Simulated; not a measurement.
# One system, several functionals: InAs (zinc blende), {110} plane, cut in the gap of 2.19 Å between AsIn and AsIn layers, slip along 1/2<110>

Plane waves (420 eV; r2SCAN 500 eV), PAW. Every level runs on PBE's geometry and lattice, references too; where a level's own lattice differs, its energies carry a bias. One fault in a tilted cell, atoms relaxed along the normal alone, height held. The relaxation kept the symmetry of its start, so a lower minimum of less symmetry isn't excluded. Γ-centred 4×6×2 mesh, Fermi-Dirac smearing of 0.05 eV. Spin-orbit coupling is left out.

```csv
level,"highest fault energy of the shifts 1/6, 1/3, 1/2 and 2/3 (J/m²)",pressure of the bulk reference at PBE's lattice (GPa),cost of a single point against PBEsol's (rough)
LDA,(withheld),(withheld),0.9
PBEsol,0.94,-2.4,1
PBE,0.90,0.0,like PBEsol
r2SCAN,(withheld),-1.9,2
```

Question: What belongs in the gaps?

Answer: 
- LDA, highest fault energy of the shifts 1/6, 1/3, 1/2 and 2/3 (J/m²): 0.99
- LDA, pressure of the bulk reference at PBE's lattice (GPa): -3.9
- r2SCAN, highest fault energy of the shifts 1/6, 1/3, 1/2 and 2/3 (J/m²): 1.07
